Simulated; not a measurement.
System: cubic perovskite TlMnCl₃. Method: BLYP (PAW).

Settings: plane-wave cutoff 520 eV, 8×8×8 k mesh, Fermi–Dirac smearing 0.01 eV, spin-polarised start, scalar-relativistic PAW data made under PBE.

Cell (relaxed at this level):

```yaml
crystal:
  lattice:
    - [5.17244, 0.00000, 0.00000]
    - [0.00000, 5.17244, 0.00000]
    - [0.00000, 0.00000, 5.17244]
  atoms:
    - { symbol: Mn, position: [0.50000, 0.50000, 0.50000] }
    - { symbol: Tl, position: [0.00000, 0.00000, 0.00000] }
    - { symbol: Cl, position: [0.50000, 0.00000, 0.50000] }
    - { symbol: Cl, position: [0.00000, 0.50000, 0.50000] }
    - { symbol: Cl, position: [0.50000, 0.50000, 0.00000] }
```

Task: What does this level give for the band gap, Γ–Γ gap and pressure derivative B′ of the bulk modulus?

Result: 
band gap: 1.19 eV
Γ–Γ gap: 3.45 eV
pressure derivative B′ of the bulk modulus: 4.6

Note: ferromagnetic order was assumed (one Mn per cell, 5 μB), not searched for or taken from measurement, and the antiferromagnetic order expected for Mn²⁺ linked through Cl can have other gaps; the relaxation could not lower the start's symmetry, so the cell can be a saddle point above a distorted one.

Spin–orbit coupling is not included; with these elements it can move the gap by several tenths of an eV or more.

Computed values are for the static lattice.
